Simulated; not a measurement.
wurtzite AlN, (0001) cell, strained to GaN -1.0% (held in plane at the lattice of GaN strained by -1 %): strain +1.78 and +1.78 % in plane, -1.03 % along the normal after relaxing.

```xyz
4
Lattice="3.1860 0.0000 0.0000 -1.5930 2.7591 0.0000 0.0000 0.0000 4.9670" Properties=species:S:1:pos:R:3 pbc="T T T"
Al     0.0000     1.8394    -0.0255
N      0.0000     1.8394     1.8930
Al     1.5930     0.9197     2.4580
N      1.5930     0.9197     4.3765
```

Levels used, each named beside its values: PBE (plane waves to 420 eV, PAW); r2SCAN (plane waves to 500 eV, PAW); PBE with spin-orbit coupling (plane waves to 420 eV, PAW); HSE06 (plane waves to 420 eV, PAW); HSE06 with spin-orbit coupling (plane waves to 420 eV, PAW). Geometries and values that name no level are of the first. Values not marked SOC have no spin–orbit coupling; PBE gaps are too small against experiment. Its k-point mesh 12×12×6, Fermi–Dirac width 0.01 eV. HSE06 ran on meshes of its own (9×9×4, 6×6×4); its edges and gaps are taken over the mesh and over extra points off it, mostly where PBE has its edges.

All levels ran on one geometry.

| level | mesh | gap (eV) | valence edge over the mean potential (eV) | conduction edge (eV) |
|---|---|---|---|---|
| PBE | 12×12×6 | 3.68 | 3.62 | 7.30 |
| r2SCAN | 12×12×6 | 4.30 | 3.37 | 7.68 |
| HSE06 | 9×9×4 | 5.01 | 2.72 | 7.72 |
| PBE+SOC | 12×12×6 | 3.68 | 3.62 | 7.30 |
| HSE06+SOC | 6×6×4 | 5.01 | 2.72 | 7.72 |
